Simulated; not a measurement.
**A computed series for Cu: response to strain**

Take Cu in the fcc (Cu type) structure (space group Fm-3m, No. 225; relaxed with 0.1 eV smearing) as the base.

```xyz
1
Lattice="0.0000 1.7884 1.7884 1.7884 0.0000 1.7884 1.7884 1.7884 0.0000" Properties=species:S:1:pos:R:3 pbc="T T T"
Cu     0.0000     0.0000     0.0000
```

Strains are applied to the cell and any free atomic positions relax.

Level of theory: plane-wave PAW DFT at the r2SCAN level (unnamed code 500 eV), spin-orbit coupling left out.

Candidates:
(a) isotropic strain +2.00 %
(b) isotropic strain +1.50 %
(c) isotropic strain +0.50 %
(d) isotropic strain +2.50 %
(e) isotropic strain +1.00 %

Notes on the quantities. energy relative to the base: free energy F.

**Question.** Order them by energy relative to the base, lowest first.

**Answer.** (c) isotropic strain +0.50 % (+1.3 meV/atom), (e) isotropic strain +1.00 % (+5.0 meV/atom), (b) isotropic strain +1.50 % (+11 meV/atom), (a) isotropic strain +2.00 % (+19 meV/atom), (d) isotropic strain +2.50 % (+30 meV/atom)

No phonon test of stability was made. All final runs are without spin polarisation.
